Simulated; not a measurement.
Run on YZnPO (R-3m, 8 atoms in the cell): dielectric-response calculation.

Method: LDA (PW92), default PAW files made with PBE (plane waves).

```xyz
8
Lattice="1.9479 1.1246 10.1333 -1.9479 1.1246 10.1333 0.0000 -2.2493 10.1333" Properties=species:S:1:pos:R:3 pbc="T T T"
Y      0.0000     0.0000    11.5462
Y      0.0000     0.0000    18.8537
Zn     0.0000     0.0000     5.9650
Zn     0.0000     0.0000    24.4349
P      0.0000     0.0000    26.9979
P      0.0000     0.0000     3.4020
O      0.0000     0.0000     9.2804
O      0.0000     0.0000    21.1195
```

Reference input (self-consistent single point, DFT, LDA (PW92), plane waves, default PAW files made with PBE): basis.ecutwfc = 30.9 Ry; kpoints.mp_grid.grid = 7 7 7; hamiltonian.xc = lda; hamiltonian.pseudopotentials = {kind: paw} (the program's default PAW files); scf.occupations.method = fixed. This run's input differs from it in these lines:

Input:
```diff
@@ -17,3 +17,3 @@
 kpoints:
-  mp_grid: { grid: [7, 7, 7] }
+  mp_grid: { grid: [5, 5, 5] }
 hamiltonian:
@@ -23,6 +23,3 @@
   occupations: { method: fixed }
-output:
-  forces: true
-  eigenvalues: true
-  stress: true
+dielectric: {}
```

The program printed (abridged):

```
SCF iter   1: F=—  HF=-16556.495317 eV  |F-HF|=—  |Δ(HF+E_count)|=         —  Δρ=1.09e-2  dr2=1.50e-1  ethr=1.77e-3  ⟨swp⟩=5.8  Hψ=6460  notcnv=0  defer=202
all-band conjugate gradients solve this SCF's bands
preconditioner: auto → Resta (q_TF=auto, 2.439 Å⁻¹)
SCF iter   2: F=—  HF=-16556.464476 eV  |F-HF|=—  |Δ(HF+E_count)|=   3.08e-2  Δρ=4.40e-3  dr2=1.96e-2  ethr=2.21e-4  ⟨swp⟩=2.2  Hψ=3059  notcnv=0  defer=234
   [... lines left out ...]
SCF iter   7: F=—  HF=-16556.459472 eV  |F-HF|=—  |Δ(HF+E_count)|=   9.11e-7  Δρ=1.74e-5  dr2=6.50e-7  ethr=1.70e-8  ⟨swp⟩=2.5  Hψ=2347  notcnv=0  defer=218
SCF iter   8: F=—  HF=-16556.459574 eV  |F-HF|=—  |Δ(HF+E_count)|=   1.02e-4  Δρ=3.53e-6  dr2=2.54e-8  ethr=9.56e-10  ⟨swp⟩=2.1  Hψ=1853  notcnv=0  defer=213
SCF iter   9: F=—  HF=-16556.459574 eV  |F-HF|=—  |Δ(HF+E_count)|=   9.87e-9  Δρ=9.04e-7  dr2=9.43e-10  ethr=3.74e-11  ⟨swp⟩=2.2  Hψ=2200  notcnv=0  defer=213
SCF iter  10: F=-16556.459574 eV  HF=-16556.459574 eV  |F-HF|=1.82e-11  |Δ(HF+E_count)|=  2.36e-10  Δρ=1.39e-7  dr2=4.15e-11  ethr=1.00e-12  ⟨swp⟩=12.8  Hψ=7775  notcnv=0
SCF 1 converged in 10 iterations: F = -16556.459574 eV  dr2 = 4.15e-11
DFPT response loops at Γ: preconditioner auto → Resta (q_TF=auto, 2.439 Å⁻¹)  ε∞=7.1 (no band partly filled) …
── the response to a field inside a basis, on 12×12×12 k-points: an SCF that follows is theirs, and a resumed run solves both again ──
Crystal: 8 atoms, lattice volume = 133.195 Å³
Bands: 35, of which v1, the nominal top of the filled ones, is band 34 counted from 1 (33 counted from 0)
k-points: 182 of 1728
Initial density: handed on by an earlier stage of this run
Initial wavefunctions: pseudopotential atomic-orbital guess (no wavefunctions were taken with the density)
Eigensolver: Dense (182 Hₖ)
   [... lines left out ...]
Free energy (F): -16556.459574 eV
Fermi energy:    9.885181 eV
   [... lines left out ...]
        -0.00000    0.00000   -4.03099
    site 7:
        -2.71156    0.00000    0.00000
         0.00000   -2.71156    0.00000
        -0.00000    0.00000   -4.03099
  Z* charge neutrality: 2.488e-3 e pre-enforcement
  solved inside a basis spanned on kpoints, on 12×12×12 k-points, its susceptibility summed on 16×16×16 …
```

The run's two SCFs converged in 16 iterations in all.

Summary of the result:
```
Property                                                                                                                                                 Value
----------------------------------------------------------------------------------------  --------------------------------------------------------------------
Free energy E − TS (on the zero of these files)                                                                                                 -16556.4596 eV
Top of the valence band (on the code's own zero)                                                                                                       9.89 eV
Gap on the k-point mesh                                                                                                                                1.18 eV
ε∞, ions clamped, on 12×12×12 k-points with the susceptibility on 16×16×16 (xx, yy, zz)                                                       9.20, 9.20, 7.99
Born charges on 12×12×12 (mean of the diagonal, e)                                        Y 4.28, Y 4.28, Zn 1.65, Zn 1.65, P -2.77, P -2.77, O -3.15, O -3.15
```

The starting cell comes from a database of computed structures (which also holds hypothetical and non-ambient phases and stackings), without a prior relaxation at this level. Its lattice was rescaled by up to half a per cent.

Cost on one core of a shared machine: roughly 20 min.
